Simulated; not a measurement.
O on the 1x1 (0001) surface of hexagonal WC (cut with top plane W), one in a 2x1 cell, energies for each (14.8 Å²). Energies are against ½ O2(g), without zero-point or thermal terms; each row is named by its start.

Host crystal: hexagonal WC, a metal or without a clear band gap (PBE).

These are PBE (plane waves to 420 eV, PAW) values and carry that method's errors.

Set-up: 15 atoms, 8.4 Å thick at the start under the adsorbate (thin: gaps and levels are the slab's own); mesh 6x12x1; 0.1 eV smearing; dipole correction on; 6 atoms held, the rest relaxed; each run with such symmetry as its start has; spin where the adsorbate may keep a moment, no spin-orbit, no U, no dispersion correction.

A negative adsorption energy means that the adsorbate is more stable on the surface than in its reference. Starts that drift may end in the same place. Heights count from the host atoms within 0.3 Å of the top one.

```csv
starting site,E_ads (eV),height (Å),nearest host atom (Å),bonded to,Δ work function (eV),lateral drift (Å),moment (μB)
top W,-3.65,1.18,W 2.05,3 W,0.30,1.6,0.0
over C at depth 1.4 Å,-4.55,1.21,W 2.05,3 W,0.51,0.0,–
hollow W-W-W,-3.65,1.18,W 2.05,3 W,0.30,0.1,–
bridge W-W (span 2.9 Å),-4.55,1.21,W 2.04,3 W,0.51,0.9,–
```
